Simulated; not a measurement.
Competing configurations of interstitial S in hcp Ru, charge 0, each relaxed. Neighbours of the defect centre in Å:

A. started at void with 4Ru nearest: Ru 2.05, Ru 2.07, Ru 2.08, Ru 2.08, Ru 2.77
B. started at void with 6Ru nearest: Ru 2.13, Ru 2.13, Ru 2.13, Ru 2.13, Ru 2.14, Ru 2.14

These are PBE, PAW (plane waves to 420 eV) values and carry that method's errors. Cell and caveats: 48-site cell; 4×4×4 shifted k-points; not converged in cell size; the relaxation kept the symmetry of the starting site; flagged in the runs: for some of the defects a host that isn't quite at rest in this cell.

B is the lowest of those found; A lies 0.66 eV above it.
